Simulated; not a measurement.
Base system: CsI in the CsCl type structure (space group Pm-3m, No. 221; a = 4.667 Å). Axes: x, y, z lie along the cube axes.

Method: PBE, no SOC.

Before the change:

| Property | Result |
|---|---|
| Band gap | 3.69 eV |

The change: a free-standing slab of 5 layers (10 atoms, 2 a layer) is cut normal to [110], with 15 Å of vacuum and the in-plane cell held at bulk.

Task: What does the calculation give for the excess energy per area of both faces, band gap, gap character and valence-band top at Γ after the change?

Result: The excess energy per area of both faces (slab less bulk energy over the cell's area: twice a surface energy) is 0.21 J/m²; the band gap decreases by 0.33 eV, from 3.69 eV to 3.36 eV; the gap character amounts to direct at Γ; the valence-band top at Γ (three highest levels, from the VBM) is 0.00, 0.00, -0.30 eV.

The excess energy carries the mismatch between the slab's and the bulk's meshes. Spin-orbit coupling, missing from the scalar runs, can matter with I. Whether these cells are dynamically stable was not tested. Labels are those of the standard path for the cell's own space group.
